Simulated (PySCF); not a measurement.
PySCF 2.14.0, TPSSH/def2-svp, df: In(H)2(Me)(py) ([CH3][InH2].c1ccncc1), 18 atoms. The geometry is a generated start, not checked to be a minimum at this level.

```yaml
task: energy
method: tpssh
basis: def2-svp
two_electron_scheme: density fitting
mol.max_memory: 3000 MB
mf.max_cycle: 100
mf.conv_tol: 1e-09 (default)
mf.grids.level: 3 (default)
effective_core_potentials: those of the basis set, past Kr
basis_functions: 174
grid_points: 218568
```

```xyz
18

In     0.9893    -1.9060    -0.6284
H      1.6604    -2.2985     0.8939
H      2.1728    -1.2512    -1.6782
C     -0.8311    -2.8661    -1.4159
H     -1.4485    -2.1303    -1.9332
H     -1.4241    -3.3239    -0.6215
H     -0.5727    -3.6469    -2.1356
C     -0.2908     2.6575     1.1305
C      1.0133     2.2928     0.8357
C      1.2461     1.0310     0.3165
N      0.2704     0.1653     0.0859
C     -0.9769     0.5067     0.3695
C     -1.3075     1.7451     0.8944
H     -0.5131     3.6338     1.5356
H      1.8352     2.9706     1.0053
H      2.2412     0.6795     0.0670
H     -1.7284    -0.2471     0.1653
H     -2.3355     1.9876     1.1129
```

With the defaults (mf.DIIS = CDIIS, mf.diis = true, mf.damp = 0, mf.diis_start_cycle = 1, mf.init_guess = minao, mf.diis_space = 8) it converges in 16 Fock builds. One run each on 2 threads, 1 BLAS thread, with these changes:
- mf.init_guess = 1e
- mf.diis_space = 5
- mf.diis_space = 3
- mf.diis_space = 12
- mf.DIIS = EDIIS
- mf.damp = 0.7, mf.diis_start_cycle = 8
- mf.init_guess = mod_huckel
- mf.diis = false, mf.damp = 0.7, mf.diis_start_cycle = 999
- mf.diis = false

Name the settings that don't reach the solution of the defaults.

No convergence: mf.DIIS = EDIIS; mf.diis = false (the run ends without SCF convergence in 100 cycles). The rest reach the solution of the defaults.

```json
[
 {"setting": "the defaults", "Fock builds": "16", "end": "same solution"},
 {"setting": "mf.damp = 0.7, mf.diis_start_cycle = 8", "Fock builds": "16", "end": "same solution"},
 {"setting": "mf.diis_space = 12", "Fock builds": "16", "end": "same solution"},
 {"setting": "mf.diis_space = 5", "Fock builds": "17", "end": "same solution"},
 {"setting": "mf.init_guess = mod_huckel", "Fock builds": "18", "end": "same solution"},
 {"setting": "mf.diis_space = 3", "Fock builds": "23", "end": "same solution"},
 {"setting": "mf.diis = false, mf.damp = 0.7, mf.diis_start_cycle = 999", "Fock builds": "29", "end": "same solution"},
 {"setting": "mf.init_guess = 1e", "Fock builds": "31", "end": "same solution"},
 {"setting": "mf.DIIS = EDIIS", "Fock builds": "101", "end": "no convergence"},
 {"setting": "mf.diis = false", "Fock builds": "101", "end": "no convergence"}
]
```
